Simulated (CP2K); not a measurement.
How a calculation on La (P-1, 2 atoms in the cell) responds to its settings

```yaml
crystal:
  lattice:
    - [3.76095, 0.00000, 0.00000]
    - [-1.88048, 3.25708, 0.00000]
    - [0.00000, 0.00000, 6.10626]
  atoms:
    - { symbol: La, position: [0.32748, 0.65553, 0.26650] }
    - { symbol: La, position: [0.67252, 0.34447, 0.73350] }
```

Base run A: PBE, GPW, TZVP-MOLOPT-SR-GTH basis, GTH-PBE potentials (GTH_POTENTIALS) (CP2K), self-consistent single point.

Its settings: CUTOFF = 500 Ry; REL_CUTOFF = 60 Ry; SMEAR/METHOD = MARZARI_VANDERBILT; SIGMA = 0.272 eV; KPOINTS/SCHEME = MONKHORST-PACK 6 6 3; GAMMA_CENTERED = T; XC_FUNCTIONAL = PBE; La/BASIS_SET = TZVP-MOLOPT-SR-GTH; La/POTENTIAL = GTH-PBE-q11; METHOD = GPW; EPS_DEFAULT = 1e-10; NGRIDS = 5; SCF_GUESS = ATOMIC; EPS_SCF = 1e-06; MAX_SCF = 100; ADDED_MOS = 5; MIXING/METHOD = BROYDEN_MIXING; MIXING/ALPHA = 0.3; MIXING/NBUFFER = 12; MIXING/BETA = 1 1/bohr.

The starting cell was generated: these elements placed on a structure prototype, without a prior relaxation; it need not be a known phase or ordering of this composition. Its atoms were displaced at random from the sites of space group no. 194. Values carry the incompleteness of an atom-centred basis. Without a gap this mesh is coarse (it stands for a supercell whose shortest vector is 18 Å).

ΔF is the free energy per atom less that of run A. 

Runs:
- B: XC_SMOOTH_RHO: default → NN10; XC_DERIV: default → SPLINE2_SMOOTH
- C: XC_SMOOTH_RHO: default → NN50; XC_DERIV: default → NN50_SMOOTH
- D: XC_SMOOTH_RHO: default → NONE; XC_DERIV: default → SPLINE3
- E: XC_SMOOTH_RHO: default → NN10; XC_DERIV: default → NN10_SMOOTH
- F: USE_FINER_GRID: default → T

```tsv
run	ΔF (meV/atom)	pressure (GPa)	largest force (eV/Å)
A	0.00	1.28	0.427
B	239.6	0.51	0.421
C	77.4	1.05	0.425
D	0.13	1.28	0.427
E	235.3	0.51	0.421
F	0.00	1.28	0.427
```

Run B against A: The free energy goes up by 240 meV/atom, the pressure goes from 1.28 to 0.51 GPa and the largest force hardly changes (0.427 to 0.421 eV/Å).

Run C against A: The free energy goes up by 77.4 meV/atom, the pressure goes from 1.28 to 1.05 GPa and the largest force moves little (0.427 to 0.425 eV/Å).
